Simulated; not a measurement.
Here is the system:

```yaml
crystal:
  lattice:
    - [3.57040, 0.00000, 0.00000]
    - [0.00000, 3.57040, 0.00000]
    - [0.00000, 0.00000, 3.60068]
  atoms:
    - { symbol: Ti, position: [0.50000, 0.50000, 0.44568] }
    - { symbol: Pb, position: [0.00000, 0.00000, 0.93285] }
    - { symbol: O, position: [0.50000, 0.50000, 0.92895] }
    - { symbol: O, position: [0.50000, 0.00000, 0.39926] }
    - { symbol: O, position: [0.00000, 0.50000, 0.39926] }
```

No spin polarisation.

The values are results of r2SCAN (plane waves to 500 eV, PAW, no SOC), not measurements. k-mesh 9×9×8 (Γ-centred); smearing 0.05 eV (Fermi–Dirac).

**Question.** Predict the smallest direct gap, hole mass and width of the top valence band.

**Answer.** 
- Smallest direct gap = 1.13 eV
- Hole mass = 0.16 mₑ along k, 0.67 mₑ across (at X)
- Width of the top valence band = 2.63 eV

With Pb present, leaving out spin-orbit coupling can change the band edges. Load acts through the strain it causes; cell and atoms are relaxed under it. Effective masses come from finite differences of ±0.01 Å⁻¹. Along k means along the line from Γ to the band edge. Whether these cells are dynamically stable was not tested. Competing high-pressure phases were not computed. The final runs are not spin-polarised. Along this pressure series the structure jumps between pressure 30 GPa and pressure 50 GPa; cells beyond that are another form of it. The cell was made from PbTiO$_{3}$ (space group P4mm, No. 99) by this change: pressure 100 GPa.

The program is a code for electronic structure.
